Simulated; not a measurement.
# A computed series for KScMo2O8: pressure series

The parent structure is KScMo2O8 (space group P-3m1, No. 164; a = 5.7929 Å, c = 7.1686 Å; a cell from a computed database, its experimental status unchecked).

Cell and atoms are relaxed at each pressure.

Computed with DFT with r2SCAN, PAW potentials and a 500 eV plane-wave cutoff, without spin-orbit coupling.

```tsv
P (GPa)	V (Å³/atom)
-2.00	19.617
-1.00	18.035
0.31	17.202
0.70	17.013
1.50	16.684
3.01	16.185
5.01	15.666
7.50	15.150
10.00	14.727
```

**Question.** Fit a third-order Birch–Murnaghan equation of state.

**Answer.** Least squares on P(V) = (3B₀/2)[(V₀/V)^(7/3) − (V₀/V)^(5/3)]·[1 + (3/4)(B₀′ − 4)((V₀/V)^(2/3) − 1)] gives V₀ = 17.39 Å³/atom, B₀ = 30 GPa and B₀′ = 8.9.

Load acts through the strain it causes; cell and atoms are relaxed under it. No phonon test of stability was made. No other phases were tried under pressure. All final runs are without spin polarisation.
